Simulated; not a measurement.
Al3Sc (Cu3Au type, fully ordered), cell Sc8Al24, with the crystal as the starting point [in the run: it stayed crystalline; mean temperature 1210 K (target 1190 K)]; MD at a mean temperature of 1210 K and a mean pressure of 0.3 GPa, 4.6 ps sampled (in preparation the cell's shape was held), k-points: 2x2x2 mesh shifted by half a step, no spin polarisation or spin-orbit coupling.

Prepared at the same level. On the run's last frame a denser k-mesh moved the forces by 0.041 eV/Å rms, the static pressure by 0.08 GPa and the free energy by 7 meV/atom, which is about how far such values are converged. Warnings of the run: stress scf threshold loose, symmetry auto disabled.

Estimate the density; first peak of g(Al-Al); Al-Al-Al angle; volume per atom; Sc-Al-Sc angle that PBE returns for this input.


The density is 2.86 g/cm³, the first peak of g(Al-Al) is 2.91 Å, height 3.4 and the Al-Al-Al angle is mean 101°, spread 37°, most frequent near 58°. The volume per atom is 18.3 Å³ and the Sc-Al-Sc angle comes out as mean 117°, spread 39°, most frequent near 88°.
